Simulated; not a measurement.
Base system: Ag in the fcc (Cu type) structure (space group Fm-3m, No. 225; relaxed with 0.1 eV smearing).

```xyz
1
Lattice="0.0000 2.0742 2.0742 2.0742 0.0000 2.0742 2.0742 2.0742 0.0000" Properties=species:S:1:pos:R:3 pbc="T T T"
Ag     0.0000     0.0000     0.0000
```

Cartesian axes are those of the cell as printed.

Calculations: Kohn–Sham DFT with the PBE functional, run with PAW and 420 eV plane waves, no spin-orbit coupling.

Base values:

Pressure: 0.0 GPa
Shortest interatomic distance: 2.933 Å

Modification: compressive biaxial strain of 1.50 % in the plane normal to [001], as in epitaxy on a mismatched substrate; the out-of-plane cell vector and the atoms relax.

Question: What does the calculation give for the energy relative to the base, pressure and shortest interatomic distance after the change?

Answer: The energy increases by 2.0 meV/atom; the pressure (mean of the normal stresses, compression positive) goes from zero to 0.8 GPa; the shortest interatomic distance shrinks by 0.044 Å, from 2.933 Å to 2.889 Å.

Stability against distortions was not tested.
